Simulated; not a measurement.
Consider this model of amorphous silicon carbide (Si24C40). The frame is taken from the quench, at a set temperature of 300 K (mean kinetic temperature of the stretch 390 K), run with the CHGNet potential and a short-range wall. The volume is set by the preparation, not predicted. It is a model cell: composition and starting density were chosen by hand, and all elements were melted together. Levels lie close to the Fermi energy in this frame, and no moments were tried. The stretch lasted under a few ps.

```
CELL_PARAMETERS angstrom
      8.57916     0.00000     0.00000
      0.00000     8.57916     0.00000
      0.00000     0.00000     8.57916
ATOMIC_POSITIONS crystal
  Si 0.83550 0.24460 0.09252
  Si 0.36289 0.80896 0.32711
  Si 0.68946 0.89699 0.32778
  Si 0.96365 0.57311 0.84405
  Si 0.55102 0.10499 0.41745
  Si 0.81161 0.53212 0.08564
  Si 0.11421 0.29031 0.60381
  Si 0.54638 0.85794 0.63336
  Si 0.93724 0.90718 0.74636
  Si 0.39928 0.20787 0.82969
  Si 0.36384 0.38916 0.39623
  Si 0.94319 0.98625 0.40094
  Si 0.07420 0.65296 0.34177
  Si 0.24668 0.07599 0.36043
  Si 0.26198 0.95831 0.99059
  Si 0.45491 0.70149 0.89159
  Si 0.16155 0.48418 0.13239
  Si 0.57530 0.49646 0.60664
  Si 0.05831 0.21512 0.93398
  Si 0.78754 0.27994 0.74749
  Si 0.50142 0.45654 0.92092
  Si 0.87889 0.91937 0.13096
  Si 0.52017 0.56046 0.24264
  Si 0.89457 0.31951 0.37593
  C  0.04676 0.85500 0.24682
  C  0.67533 0.28632 0.34921
  C  0.29162 0.59201 0.63068
  C  0.34787 0.92996 0.51977
  C  0.49301 0.17804 0.13936
  C  0.16792 0.15302 0.75834
  C  0.01473 0.68633 0.55295
  C  0.17009 0.71191 0.62430
  C  0.88640 0.07712 0.97859
  C  0.56974 0.32843 0.75417
  C  0.31562 0.34640 0.98107
  C  0.15442 0.61893 0.94725
  C  0.89543 0.37688 0.91577
  C  0.75164 0.61774 0.57741
  C  0.96311 0.48885 0.25668
  C  0.90522 0.84088 0.54758
  C  0.86693 0.75660 0.88770
  C  0.91507 0.37735 0.59747
  C  0.60147 0.80536 0.03715
  C  0.77890 0.75204 0.02112
  C  0.20803 0.91818 0.20463
  C  0.57780 0.96297 0.95137
  C  0.58268 0.42146 0.40303
  C  0.21954 0.87795 0.62358
  C  0.74155 0.78351 0.52495
  C  0.54616 0.77556 0.21313
  C  0.65481 0.97986 0.80474
  C  0.46007 0.08192 0.99882
  C  0.05166 0.16421 0.42783
  C  0.62417 0.43750 0.10453
  C  0.15274 0.98145 0.74328
  C  0.90899 0.56398 0.62265
  C  0.27069 0.43206 0.59211
  C  0.29386 0.57620 0.28215
  C  0.25241 0.73694 0.94522
  C  0.80119 0.06171 0.80334
  C  0.45492 0.66280 0.68151
  C  0.20141 0.29193 0.07479
  C  0.39511 0.19345 0.28271
  C  0.64125 0.26807 0.16626
```

All values below come from PBE, scalar-relativistic without spin-orbit coupling (plane waves to 420 eV, PAW). Sampling: one k-point at (1/4, 1/4, 1/4); Fermi-Dirac width 0.05 eV; no spin polarisation. One k-point is coarse where levels lie close to the Fermi energy, as here: forces can move by some tenths of an eV/Å on a denser mesh.

Q: What static pressure (without the ions' kinetic part) does the frame have on this sampling and cutoff?

A: 8.46 GPa

Q: What forces act on the atoms?

A: 
| atom | Fx | Fy | Fz |
|---|---|---|---|
| Si1 | 0.14 | -0.98 | 0.89 |
| Si2 | -1.10 | -0.79 | -1.89 |
| Si3 | -1.07 | -0.50 | 0.43 |
| Si4 | 1.39 | 0.24 | -1.06 |
| Si5 | 1.56 | 1.32 | 0.54 |
| Si6 | 1.25 | 1.43 | 1.67 |
| Si7 | -0.64 | -0.24 | -0.62 |
| Si8 | 1.37 | 1.62 | -0.16 |
| Si9 | 0.38 | 0.76 | 1.40 |
| Si10 | -1.10 | 0.12 | -1.91 |
| Si11 | -0.61 | -0.31 | 0.73 |
| Si12 | 1.44 | 0.33 | -0.12 |
| Si13 | -1.03 | 0.61 | 0.06 |
| Si14 | -2.32 | -0.64 | -0.78 |
| Si15 | -1.03 | -1.05 | 1.43 |
| Si16 | 0.09 | 0.37 | 1.53 |
| Si17 | -0.99 | 0.98 | -0.08 |
| Si18 | 0.88 | -0.36 | 0.19 |
| Si19 | 0.64 | -0.54 | 0.51 |
| Si20 | -0.75 | 0.14 | 0.33 |
| Si21 | 0.53 | -2.09 | 2.50 |
| Si22 | 0.51 | -0.62 | -1.12 |
| Si23 | 0.61 | 0.97 | 0.50 |
| Si24 | 0.62 | -0.02 | 0.27 |
| C25 | 1.33 | -0.05 | 0.00 |
| C26 | 0.40 | -0.61 | -0.63 |
| C27 | -1.71 | 3.49 | 0.21 |
| C28 | 0.10 | -0.38 | -1.06 |
| C29 | -0.30 | -0.17 | 1.88 |
| C30 | 1.65 | -0.47 | -0.08 |
| C31 | 0.12 | 0.16 | -0.52 |
| C32 | 2.40 | 0.19 | -0.42 |
| C33 | 0.15 | -0.98 | -1.01 |
| C34 | 0.69 | 1.18 | 0.16 |
| C35 | 3.07 | 0.78 | -1.81 |
| C36 | -1.86 | -1.81 | 0.81 |
| C37 | -0.21 | 0.81 | 0.89 |
| C38 | 0.32 | 0.67 | 0.89 |
| C39 | 0.06 | 1.33 | -1.76 |
| C40 | 0.64 | -1.65 | 1.24 |
| C41 | 1.40 | -0.21 | -2.74 |
| C42 | -0.42 | 1.49 | -0.82 |
| C43 | -0.16 | 1.11 | -0.24 |
| C44 | -2.83 | -1.28 | 2.67 |
| C45 | 0.39 | 0.38 | 1.05 |
| C46 | -1.08 | -1.16 | 1.41 |
| C47 | -1.90 | 2.21 | 0.56 |
| C48 | 0.19 | 0.49 | 1.67 |
| C49 | -0.65 | -2.60 | 0.53 |
| C50 | 0.97 | -0.14 | -1.09 |
| C51 | -2.50 | -1.80 | -1.80 |
| C52 | -0.12 | -1.64 | 0.07 |
| C53 | 2.07 | 0.30 | -0.01 |
| C54 | -0.81 | -0.40 | -1.16 |
| C55 | -1.14 | -1.38 | -0.94 |
| C56 | -1.08 | -1.29 | -0.72 |
| C57 | 0.48 | -0.83 | -0.91 |
| C58 | 0.04 | -0.12 | 0.40 |
| C59 | 2.33 | 2.21 | 0.27 |
| C60 | 1.27 | 1.46 | 0.46 |
| C61 | -1.43 | -0.78 | -2.57 |
| C62 | -1.45 | -0.96 | -0.29 |
| C63 | 0.32 | 0.65 | -0.23 |
| C64 | -1.52 | 1.04 | 0.41 |
(forces in eV/Å)
